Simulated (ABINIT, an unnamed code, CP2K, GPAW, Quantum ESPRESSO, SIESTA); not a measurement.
**One structure in several programs: Li (Im-3m, 1 atom in the cell)**

Self-consistent single point.

```
Li
1.0
   -1.68096     1.68096     1.68096
    1.68096    -1.68096     1.68096
    1.68096     1.68096    -1.68096
Li
1
Direct
  0.00000   0.00000   0.00000
```

Shared settings, as the unnamed code writes them: kpoints.mp_grid.grid = 11 11 11; scf.occupations.method = gaussian; scf.occupations.width = 0.01 Ry. Potentials and cutoffs stand in the table.

| code | model | pressure (GPa) | cutoff |
|---|---|---|---|
| GPAW | PBEsol, GPAW PAW datasets PBEsol (made by gpaw-setup) | 1.00 | 600 eV |
| unnamed code | PBEsol, default PAW files made with PBE | 0.95 | default |
| SIESTA | GGA PBEsol, numerical atomic orbitals TZP, PseudoDojo PBEsol standard norm-conserving potentials (rewritten from UPF to PSML) | 1.59 | grid 350 Ry |
| Quantum ESPRESSO | PBEsol, GBRV 1.5 ultrasoft (PBESOL) pseudopotentials | 0.96 | 40 Ry |
| ABINIT | PBEsol, PAW (JTH v2.0 PBE PAW, files made for PBE) | 0.36 | 20 Ha |
| CP2K | PBEsol, GPW, DZVP-MOLOPT-SR-GTH basis, GTH-PBE potentials (GTH_POTENTIALS) | 1.66 | grid 400 Ry |

The spread over the programs that give each value: pressure within 1.30 GPa.

SIESTA and CP2K use small atom-centred bases, whose incompleteness enters pressures, forces and empty levels differently from a plane-wave cutoff. The unnamed code's pressure is given at a fixed set of plane waves, as the other plane-wave codes print theirs. Such a pressure is off where the cutoff is too low. ABINIT's 0.36 GPa lies well below the other plane-wave codes' values for the same functional and cell, so it reflects its cutoff or potential, not lithium under PBEsol; no cutoff was varied here to tell which.

The starting cell comes from a database of computed structures (which also holds hypothetical and non-ambient phases and stackings), without a prior relaxation at this level. Its lattice was rescaled by a random factor within 2.5 % of one.

Left out of this page: Elk and FLEUR (not drawn, or without a comparable value).

Keys are those of the unnamed code.
